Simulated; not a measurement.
**TlBiTe2, response to strain**

Consider TlBiTe₂ (space group R-3m, No. 166).

```
TlBiTe2
1.0
    2.25028     1.29920     7.69522
   -2.25028     1.29920     7.69522
    0.00000    -2.59840     7.69522
Tl Bi Te
1 1 2
Cartesian
  0.00000   0.00000  11.54283
  0.00000   0.00000   0.00000
  0.00000   0.00000  17.15321
  0.00000   0.00000   5.93245
```

Cartesian axes are those of the cell as printed.

Strains are applied to the cell and any free atomic positions relax.

Level of theory: PBEsol, scalar-relativistic without spin-orbit coupling.

Notes on the quantities. energy relative to the base: free energy F; pressure: mean of the normal stresses, compression positive.

```
case                            energy relative to the base  shortest interatomic distance  band gap  pressure
------------------------------  ---------------------------  -----------------------------  --------  --------
base                                             0 meV/atom                        3.140 Å   0.20 eV   0.0 GPa
isotropic strain −2.52 %                       +24 meV/atom                        3.093 Å      zero       ___
isotropic strain −1.66 %                                ___                        3.109 Å   0.10 eV       ___
uniaxial strain ε_yy = −0.61 %                +0.3 meV/atom                        3.132 Å   0.20 eV  0.23 GPa
```

Problem. Fill in the withheld entries from the trend.

Solution. 
- isotropic strain −2.52 %, pressure: 3.3 GPa
- isotropic strain −1.66 %, energy relative to the base: +9.9 meV/atom
- isotropic strain −1.66 %, pressure: 2.02 GPa

With Bi, Te and Tl present, leaving out spin-orbit coupling can change the band edges. Whether these cells are dynamically stable was not tested. The final runs are not spin-polarised. Gaps under 0.05 eV, about the width of the smearing, are given as zero. A zero or small gap of TlBiTe2 can be the functional's error rather than a property of the material.
